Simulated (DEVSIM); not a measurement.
Structure: abrupt In0.49Ga0.51P n-p junction, at 350 K.

Layer 1 from the left is In0.49Ga0.51P, thickness (μm) 0.170, Nd (cm⁻³) 2.5e15, τn (s) 4.2e-10, τp (s) 4.2e-10. Layer 2 from the left is In0.49Ga0.51P, thickness (μm) 0.350, Na (cm⁻³) 5.8e16, τn (s) 4.2e-9, τp (s) 4.2e-10.

Left contact: ohmic. Right contact: ohmic. Voltage is applied to the left contact. Recombination: SRH at mid-gap. Mobility is μmin + (μ − μmin)/(1 + (N/Nref)^α).

Constants are typed, rounded textbook-type inputs, not results; the design itself was drawn at random and stands for no fabricated device. Values at 300 K; Nc and Nv go as T^1.5, mobilities as T to minus their exponent, the gap by Varshni's rule with the affinity fixed.

In0.49Ga0.51P: gap (eV) 1.89, affinity (eV) 4, permittivity 11.8, Nc (cm⁻³) 9e17, Nv (cm⁻³) 1.3e19, μn (cm²/Vs) 1500, μp (cm²/Vs) 80, μn,min 400, μp,min 15, Nref,n 2e16, Nref,p 1.5e17, αn 0.7, αp 0.8, T exponent of μn 1.66, T exponent of μp 2, Varshni α (eV/K) 0.0005, Varshni β (K) 250.

Simulated with DEVSIM: 1D drift-diffusion, Boltzmann statistics, complete ionisation; no tunnelling, impact ionisation, image-force lowering or self-heating.

What does the simulation give for the dark forward voltage at 1 A/cm², the dark forward voltage at 100 A/cm²?

dark forward voltage at 1 A/cm² 1.247 V; dark forward voltage at 100 A/cm² 1.440 V.
